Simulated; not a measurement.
Base system: BaS in the rock salt structure (space group Fm-3m, No. 225; a = 6.429 Å). Axes: x, y, z lie along the cube axes.

The values are results of plane-wave PAW DFT at the PBE level (unnamed code 420 eV), without spin-orbit coupling, not measurements.

For the base:

- Smallest direct gap = 2.35 eV
- Electron mass = 1.3 mₑ along k, 0.34 mₑ across (at X)

Modification: tensile biaxial strain of 1.00 % in the plane normal to [001], as in epitaxy on a mismatched substrate; the out-of-plane cell vector and the atoms relax.

Problem. Estimate the effect on the in-plane stress.

Solution. The mean in-plane stress (compression positive) amounts to -0.9 GPa.

Problem. How does this affect the out-of-plane strain?

Solution. The out-of-plane strain amounts to -0.41 %.

Problem. Predict the new smallest direct gap.

Solution. The smallest direct gap remains 2.35 eV.

Problem. How does this affect the electron mass?

Solution. The electron mass becomes 1.3 mₑ along k, 0.35 mₑ across (at X) (base: 1.3 mₑ along k, 0.34 mₑ across (at X)).

Effective masses come from finite differences of ±0.01 Å⁻¹. Along k means along the line from Γ to the band edge. Gaps are read on the SCF mesh and a high-symmetry path. Stability against distortions was not tested.
